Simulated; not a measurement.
## BeTe under a change: uniaxial strain ε_zz = +3.00 %

Start from BeTe in the zinc blende structure (space group F-43m, No. 216; a = 5.664 Å). Axes: x, y, z lie along the cube axes.

The change: the cell is stretched by 3.00 % along z with no lateral relaxation, atoms relaxed at fixed cell.

The values are results of plane-wave PAW DFT at the PBE level (unnamed code 420 eV), without spin-orbit coupling, not measurements. k-mesh 10×10×10 (Γ-centred); smearing 0.05 eV (Fermi–Dirac).

The volume per atom grows by 0.68 Å³ (22.71 Å³ → 23.39 Å³) and the space group changes from F-43m (No. 216) to I-4m2 (No. 119). The shortest interatomic distance rises by 0.025 Å (2.452 Å → 2.477 Å) and the energy grows by 6.0 meV/atom. The pressure (mean of the normal stresses, compression positive) decreases by 1.58 GPa to -1.57 GPa and the band gap falls by 0.05 eV (2.03 eV → 1.98 eV). The gap character comes out as indirect, Γ → X and the smallest direct gap drops by 0.21 eV, from 3.64 eV to 3.43 eV. The electron mass changes from 1.9 mₑ along k, 0.26 mₑ across (at X) to 2.2 mₑ along k, 0.27 mₑ across (at X) and the valence-band top at Γ (three highest levels, from the VBM) becomes 0.00, 0.00, -0.16 eV (base: 0.00, 0.00, 0.00 eV). The valley order (the lowest conduction-band minima on the path, energy above the VBM, named in the base's zone) becomes X along [010] 1.98 eV; X along [001] 2.17 eV; L along [111] 2.88 eV; Γ 3.43 eV (base: X along ⟨100⟩ 2.03 eV; L along ⟨111⟩ 3.04 eV) and the stress (xx, yy, zz, yz, xz, xy; compression positive) comes out as (-0.96, -0.96, -2.78, 0.00, 0.00, 0.00) GPa.

Cost of the whole job for the changed cell (relaxation, final SCF and bands): very roughly 17 core-seconds.

Spin-orbit coupling, missing from the scalar runs, can matter with Te. Effective masses come from finite differences of ±0.01 Å⁻¹. Along k means along the line from Γ to the band edge. Stability against distortions was not tested. Labels are those of the standard path for the cell's own space group.
